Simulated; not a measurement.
Results of LDA (PAW) for Zr₃N₄ (Pnma, No. 62, 28 atoms in the cell; start mp-277; the known orthorhombic phase; a cubic high-pressure phase has also been made).

Run with plane-wave cutoff 520 eV, 4×8×4 k mesh (along the axes of the cell as run), Fermi–Dirac smearing 0.01 eV, scalar-relativistic PAW data made under PBE.

Cell (relaxed at this level):

Zr$_{3}$N$_{4}$ is taken in the orthorhombic space group Pnma (No. 62), Pearson symbol oP28. Cell: a = 9.563 Å, b = 3.249 Å, c = 10.710 Å, α = β = γ = 90.00°. Zr1 on 4c is surrounded by 7 N at 2.040–2.890 Å. Zr2 on 4c has 4 N at 2.080–2.180 Å and 2 N at 2.396 Å and 1 N at 2.644 Å. Zr3 on 4c has 3 N at 2.083–2.114 Å and 3 N at 2.326–2.340 Å (octahedral). N1 on 4c is surrounded by 4 Zr at 2.040–2.136 Å (tetrahedral). N2 on 4c is surrounded by 3 Zr at 2.083–2.180 Å and 1 Zr at 2.359 Å and 1 Zr at 2.890 Å. N3 on 4c has 5 Zr at 2.310–2.340 Å and 1 Zr at 2.644 Å (octahedral). N4 on 4c sees 3 Zr at 2.114–2.189 Å and 2 Zr at 2.396 Å. (Neighbours: up to the widest gap in distance over summed covalent radii, below 1.35, at either atom; cation-cation and far metal-metal contacts left out.)

Task: What does this level give for the band gap and Γ–Γ gap?

Result: 
band gap: 1.00 eV (on the SCF k mesh)
Γ–Γ gap: 1.11 eV

Note: the relaxation could not lower the start's symmetry, so the cell can be a saddle point above a distorted one.

Spin–orbit coupling is not included.

It cost around 13 core-minutes (rough) of CPU time.

A start named mp-… is a Materials Project structure, which need not be a measured phase.
